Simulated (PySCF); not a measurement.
PySCF 2.14.0, HF/cc-pvtz, df: Ga(Cl)(OH)2(OMe2) (COC.[OH][Ga]([OH])[Cl]), 15 atoms. The geometry is a generated start, not checked to be a minimum at this level.

task: energy
method: hf
basis: cc-pvtz
two-electron scheme: density fitting
mf.init_guess: minao (default)
mf.DIIS: CDIIS (default)
mf.diis_space: 8 (default)
mf.conv_tol: 1e-09 (default)
basis functions: 339

On 4 threads, 1 BLAS thread. Build: conda-forge: OpenMP (GNU), OpenBLAS with its own threads, libcint, Libxc. Single runs; times are not shown.

Values of mol.max_memory tried: 8000 MB, 4000 MB, 2000 MB, 1000 MB, 500 MB, 300 MB, 200 MB.

Question: How low can the memory setting go, and what changes on the way?

Answer: It runs down to 200 MB, the lowest tried, with the same result. At 8000 MB: fitted integrals in memory. From 500 MB down: fitted integrals in a file.

```tsv
mol.max_memory	path	peak memory
8000 MB	fitted integrals in memory	0.96 GiB
4000 MB	fitted integrals in memory	0.96 GiB
2000 MB	fitted integrals in memory	0.95 GiB
1000 MB	fitted integrals in memory	0.66 GiB
500 MB	fitted integrals in a file	0.29 GiB
300 MB	fitted integrals in a file	0.21 GiB
200 MB	fitted integrals in a file	0.17 GiB
```

Peak memory is the kernel's count for the largest process, libraries included and scratch files not.
